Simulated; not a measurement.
Consider this model of liquid or glassy (it is in mid-quench) Si12Sb12Te36. The frame is taken from the quench, at a set temperature of 942 K (mean kinetic temperature of the ramp that ends there 1027 K), run with the CHGNet potential and a short-range wall. The volume is set by the preparation, not predicted. It is a model cell: composition and starting density were chosen by hand, and all elements were melted together. Levels lie close to the Fermi energy in this frame, and no moments were tried. The stretch lasted under a few ps.

```yaml
crystal:
  lattice:
    - [12.44169, 0.00000, 0.00000]
    - [0.00000, 12.44169, 0.00000]
    - [0.00000, 0.00000, 12.44169]
  atoms:
    - { symbol: Si, position: [0.34020, 0.99033, 0.00611] }
    - { symbol: Si, position: [0.92534, 0.22470, 0.37661] }
    - { symbol: Si, position: [0.67992, 0.53219, 0.64079] }
    - { symbol: Si, position: [0.07278, 0.85401, 0.75658] }
    - { symbol: Si, position: [0.07303, 0.03919, 0.76496] }
    - { symbol: Si, position: [0.99967, 0.29634, 0.22379] }
    - { symbol: Si, position: [0.24455, 0.68315, 0.90015] }
    - { symbol: Si, position: [0.13123, 0.99031, 0.94935] }
    - { symbol: Si, position: [0.52422, 0.99274, 0.05944] }
    - { symbol: Si, position: [0.03101, 0.62043, 0.33598] }
    - { symbol: Si, position: [0.52004, 0.15449, 0.16106] }
    - { symbol: Si, position: [0.34781, 0.83630, 0.87710] }
    - { symbol: Sb, position: [0.90998, 0.54957, 0.69431] }
    - { symbol: Sb, position: [0.77026, 0.91039, 0.26648] }
    - { symbol: Sb, position: [0.36927, 0.95234, 0.33431] }
    - { symbol: Sb, position: [0.24491, 0.44438, 0.07029] }
    - { symbol: Sb, position: [0.84515, 0.15423, 0.04750] }
    - { symbol: Sb, position: [0.68713, 0.96451, 0.61481] }
    - { symbol: Sb, position: [0.58172, 0.34810, 0.04849] }
    - { symbol: Sb, position: [0.37438, 0.75374, 0.65062] }
    - { symbol: Sb, position: [0.35351, 0.29938, 0.69215] }
    - { symbol: Sb, position: [0.71431, 0.61717, 0.15025] }
    - { symbol: Sb, position: [0.72362, 0.30346, 0.66334] }
    - { symbol: Sb, position: [0.95859, 0.92684, 0.45685] }
    - { symbol: Te, position: [0.86378, 0.05589, 0.81592] }
    - { symbol: Te, position: [0.58815, 0.32873, 0.46962] }
    - { symbol: Te, position: [0.71411, 0.87623, 0.04193] }
    - { symbol: Te, position: [0.61441, 0.15067, 0.79159] }
    - { symbol: Te, position: [0.84922, 0.41944, 0.14658] }
    - { symbol: Te, position: [0.35195, 0.58229, 0.49440] }
    - { symbol: Te, position: [0.89176, 0.77059, 0.65734] }
    - { symbol: Te, position: [0.85253, 0.45103, 0.47105] }
    - { symbol: Te, position: [0.97791, 0.65215, 0.14122] }
    - { symbol: Te, position: [0.06063, 0.79663, 0.93133] }
    - { symbol: Te, position: [0.07883, 0.16668, 0.07037] }
    - { symbol: Te, position: [0.19930, 0.34873, 0.53293] }
    - { symbol: Te, position: [0.77683, 0.34087, 0.92825] }
    - { symbol: Te, position: [0.11173, 0.12731, 0.36650] }
    - { symbol: Te, position: [0.18748, 0.97506, 0.60216] }
    - { symbol: Te, position: [0.56661, 0.69582, 0.54273] }
    - { symbol: Te, position: [0.36891, 0.18713, 0.31133] }
    - { symbol: Te, position: [0.84189, 0.11666, 0.54314] }
    - { symbol: Te, position: [0.21604, 0.73789, 0.40120] }
    - { symbol: Te, position: [0.60936, 0.46553, 0.27683] }
    - { symbol: Te, position: [0.28762, 0.66842, 0.11809] }
    - { symbol: Te, position: [0.80297, 0.70200, 0.35120] }
    - { symbol: Te, position: [0.13633, 0.42868, 0.31482] }
    - { symbol: Te, position: [0.34047, 0.09211, 0.78018] }
    - { symbol: Te, position: [0.08119, 0.49073, 0.89933] }
    - { symbol: Te, position: [0.67829, 0.58401, 0.82441] }
    - { symbol: Te, position: [0.76019, 0.16568, 0.26307] }
    - { symbol: Te, position: [0.20527, 0.60125, 0.71396] }
    - { symbol: Te, position: [0.39104, 0.41457, 0.88382] }
    - { symbol: Te, position: [0.47527, 0.68178, 0.96417] }
    - { symbol: Te, position: [0.33273, 0.20737, 0.04195] }
    - { symbol: Te, position: [0.55718, 0.83464, 0.25237] }
    - { symbol: Te, position: [0.57293, 0.87337, 0.77516] }
    - { symbol: Te, position: [0.99981, 0.91087, 0.22593] }
    - { symbol: Te, position: [0.09373, 0.31526, 0.75413] }
    - { symbol: Te, position: [0.56995, 0.05189, 0.44694] }
```

Level of theory: PBE-D3(BJ), scalar-relativistic without spin-orbit coupling, PAW (unnamed code default set, large-core Te) (plane waves to 420 eV). Sampling: one k-point at (1/4, 1/4, 1/4); Fermi-Dirac width 0.1 eV; no spin polarisation. One k-point is coarse where levels lie close to the Fermi energy, as here: forces can move by some tenths of an eV/Å on a denser mesh.

**Question.** What static pressure (without the ions' kinetic part) does the frame have on this sampling and cutoff?

**Answer.** 0.17 GPa

**Question.** Predict the force on each atom.

**Answer.** 
```
atom     Fx     Fy     Fz
----  -----  -----  -----
Si1   -0.92  -0.72  -0.59
Si2   -0.30   0.31   0.63
Si3    0.09  -0.41  -1.50
Si4   -0.52   0.19  -3.79
Si5   -0.46   0.89   0.71
Si6    0.62   0.66  -0.21
Si7   -0.21   0.17   0.68
Si8    0.82   0.68  -0.34
Si9    0.54  -0.73   0.37
Si10   0.00  -0.13   0.62
Si11   0.26   0.98  -0.23
Si12   1.04   0.51  -0.08
Sb13  -0.30  -0.31  -0.57
Sb14   0.55   0.94   0.41
Sb15   0.06  -0.16   0.50
Sb16  -0.43   0.06   0.23
Sb17   0.20  -0.92  -0.61
Sb18   0.12  -0.71  -0.37
Sb19  -0.76   0.16   0.85
Sb20   0.01   1.21   0.53
Sb21   0.44  -0.08  -0.20
Sb22   0.03   1.08  -0.18
Sb23   0.09   0.52  -0.60
Sb24   0.47  -0.27   0.14
Te25   0.45  -0.06  -0.07
Te26  -0.28  -0.38   0.71
Te27   0.32   0.35  -0.73
Te28  -0.29  -0.16   0.35
Te29   0.80   0.28   0.23
Te30  -0.33  -0.56  -1.21
Te31   0.60   0.51   0.06
Te32   0.47  -0.24   0.12
Te33   0.43   0.10  -0.85
Te34  -0.72  -1.49   3.42
Te35  -0.37   0.18  -0.23
Te36  -0.61  -0.28  -0.04
Te37   0.22  -0.03  -0.57
Te38  -0.37  -0.49   0.50
Te39   0.03  -0.23  -0.46
Te40   0.91  -0.17  -0.16
Te41   0.31   0.35  -0.28
Te42   0.79   0.84   0.28
Te43  -0.27  -0.13  -0.22
Te44  -0.98  -0.55  -0.17
Te45  -0.14  -0.14  -0.05
Te46  -0.43  -0.52   0.62
Te47   0.30   0.16  -0.78
Te48   0.22  -0.53   0.20
Te49  -0.45  -0.19   0.60
Te50  -0.05   0.76   1.97
Te51  -0.57   0.04  -0.09
Te52   0.14  -0.01  -0.07
Te53   0.53   0.44   0.24
Te54   0.18   0.06  -0.04
Te55   0.44  -0.58  -0.01
Te56  -2.00  -0.19  -0.35
Te57  -0.94  -0.45   1.25
Te58   1.00  -0.21  -0.43
Te59   0.00  -0.60  -0.09
Te60  -0.75   0.22  -0.06
```
(forces in eV/Å)
